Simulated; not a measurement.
Starting structure for the (320) surface of germanium in its 1x1 cell, relaxed from an ideal cut (the real face may reconstruct), outermost plane spacing 0.40 Å in the ideal cut.

```xyz
29
Lattice="5.7600 0.0000 0.0000 -2.8800 10.3840 0.0000 0.0000 0.0000 27.5000" Properties=species:S:1:pos:R:3 pbc="T T T"
Ge     4.3200     1.9969     8.1586
Ge     0.0000     3.9938     8.5580
Ge    -1.4400     5.9908     8.9574
Ge     0.0000     7.9877     9.3568
Ge    -1.4400     9.9846     9.7562
Ge     2.8800     1.5975    10.1555
Ge     1.4400     3.5945    10.5549
Ge     2.8800     5.5914    10.9543
Ge     1.4400     7.5883    11.3537
Ge     2.8800     9.5852    11.7531
Ge     4.3200     1.1982    12.1525
Ge     0.0000     3.1951    12.5518
Ge    -1.4400     5.1920    12.9512
Ge     0.0000     7.1889    13.3506
Ge    -1.4400     9.1858    13.7500
Ge     2.8800     0.7988    14.1494
Ge     1.4400     2.7957    14.5488
Ge     2.8800     4.7926    14.9482
Ge     1.4400     6.7895    15.3475
Ge     2.8800     8.7865    15.7469
Ge     4.3200     0.3994    16.1463
Ge     0.0000     2.3963    16.5457
Ge     4.3200     4.3932    16.9451
Ge     0.0000     6.3901    17.3445
Ge    -1.4400     8.3871    17.7438
Ge     2.8800     0.0000    18.1432
Ge     1.4400     1.9969    18.5426
Ge     2.8800     3.9938    18.9420
Ge     1.4400     5.9908    19.3414
```

Method: PBE (plane waves to 420 eV, PAW).

Slab: 29 atoms, 11.2 Å thick at the start; k 5x3x1, smearing 0.025 eV, dipole-corrected; all atoms relaxed; no symmetry held; no spin (no spin-polarised run to compare, though such a face may carry moments), no spin-orbit, no U.

Which atoms move most when this structure relaxes, how far, and what energy is gained?

the energy falls by 3.04 eV; 2 Ge–Ge bonds formed. Moves over a fifth of the largest (Å, atoms counted from 1):

```tsv
atom	Δx	Δy	Δz
Ge1	0.65	-0.76	0.13
Ge29	0.65	0.76	-0.13
Ge2	-0.36	-0.42	0.50
Ge28	-0.36	0.42	-0.50
Ge4	-0.55	-0.11	0.26
Ge26	-0.54	0.11	-0.25
Ge3	-0.20	-0.18	-0.38
Ge27	-0.20	0.18	0.38
Ge5	-0.19	0.25	-0.13
Ge25	-0.18	-0.25	0.13
Ge24	0.25	0.06	0.00
Ge6	0.25	-0.06	0.00
```

Path of the relaxation:

```json
[
 {"step": "1", "E − E_final (eV)": "3.036", "largest force component (eV/Å)": "0.397"},
 {"step": "2", "E − E_final (eV)": "2.452", "largest force component (eV/Å)": "0.597"},
 {"step": "3", "E − E_final (eV)": "1.632", "largest force component (eV/Å)": "0.603"},
 {"step": "4", "E − E_final (eV)": "0.727", "largest force component (eV/Å)": "0.526"},
 {"step": "6", "E − E_final (eV)": "0.073", "largest force component (eV/Å)": "0.168"},
 {"step": "7", "E − E_final (eV)": "0.010", "largest force component (eV/Å)": "0.061"},
 {"step": "8", "E − E_final (eV)": "0.001", "largest force component (eV/Å)": "0.024"},
 {"step": "9", "E − E_final (eV)": "0.000", "largest force component (eV/Å)": "0.012"}
]
```
